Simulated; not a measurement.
Take InN in the wurtzite structure (space group P6_3mc, No. 186; a = 3.5475 Å, c = 5.7226 Å) as the base.

The other end (x = 1) is GaN in the wurtzite structure (space group P6_3mc, No. 186): 11.37 Å³/atom, gap 2.35 eV.

Level of theory: r2SCAN, without spin-orbit coupling.

For the base:

| Property | Value |
|---|---|
| Volume per atom | 15.59 Å³ |

Perturbation: a fraction x = 0.333 of the In sites is given to Ga, ordered in a cell of 12 atoms (starting symmetry P6_3mc) and fully relaxed.

Starting cell:

```yaml
crystal:
  lattice:
    - [-1.71871, -2.97689, 0.00000]
    - [-1.71871, 2.97689, 0.00000]
    - [0.00000, 0.00000, -16.63492]
  atoms:
    - { symbol: In, position: [0.33333, 0.66667, 0.99925] }
    - { symbol: Ga, position: [0.33333, 0.66667, 0.66591] }
    - { symbol: In, position: [0.33333, 0.66667, 0.33258] }
    - { symbol: In, position: [0.66667, 0.33333, 0.83258] }
    - { symbol: In, position: [0.66667, 0.33333, 0.49925] }
    - { symbol: Ga, position: [0.66667, 0.33333, 0.16591] }
    - { symbol: N, position: [0.33333, 0.66667, 0.79235] }
    - { symbol: N, position: [0.33333, 0.66667, 0.45902] }
    - { symbol: N, position: [0.33333, 0.66667, 0.12569] }
    - { symbol: N, position: [0.66667, 0.33333, 0.95902] }
    - { symbol: N, position: [0.66667, 0.33333, 0.62569] }
    - { symbol: N, position: [0.66667, 0.33333, 0.29235] }
```

Task: Estimate the effect on the volume per atom, mixing energy and mean first-shell distances.

Result: The volume per atom shrinks by 1.42 Å³ (15.59 Å³ → 14.17 Å³); the mixing energy comes out as +0.07 eV/atom (to 0.01 eV only: unlike meshes or grids); the mean first-shell distances is In–N 2.135 Å (shortest in the end compound: 2.161 Å), Ga–N 2.023 Å (shortest in the end compound: 1.946 Å).

These are small ordered cells, not random alloys; other orderings at the same x differ. Stability against distortions was not tested. The zero or small gap of InN can change with the level of theory.
